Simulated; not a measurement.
# How far PBE and r2SCAN part for BaTiO3, pressure 7 GPa

Take BaTiO$_{3}$ in the cubic perovskite structure (space group Pm-3m, No. 221; a = 4.019 Å) as the base.

(Cell as relaxed with PBE.)

Levels (PAW): PBE (420 eV, scalar-relativistic without spin-orbit coupling); r2SCAN (500 eV, spin-orbit coupling left out).

Each level relaxes its own structure.

```csv
base,PBE,r2SCAN
volume per atom,12.99 Å³,12.74 Å³
lattice parameter a,7.595 bohr,7.548 bohr
band gap,1.78 eV,2.17 eV
```

Now apply this change: a hydrostatic pressure of 7 GPa.

```
quantity                  PBE  r2SCAN
-------------------  --------  ------
band gap              1.87 eV       ?
smallest direct gap   1.94 eV       ?
volume per atom      12.49 Å³       ?
```

Problem. What does r2SCAN give?

Solution. 
- band gap, r2SCAN: 2.26 eV
- smallest direct gap, r2SCAN: 2.33 eV
- volume per atom, r2SCAN: 12.29 Å³

PBE's band gap lies 0.39 eV below r2SCAN's; PBE's smallest direct gap lies 0.384 eV below r2SCAN's; PBE's volume per atom lies 0.190 Å³ above r2SCAN's (1.5 %). Neither level is exact; r2SCAN is the comparison here, not a measurement.

Load acts through the strain it causes; cell and atoms are relaxed under it. Stability against distortions was not tested. Competing high-pressure phases were not computed. The final runs are not spin-polarised. Many cubic perovskites are stable only at high temperature; tilts and polar distortions were not tested. This is not the structure that BaTiO3 has at room temperature and ambient pressure.
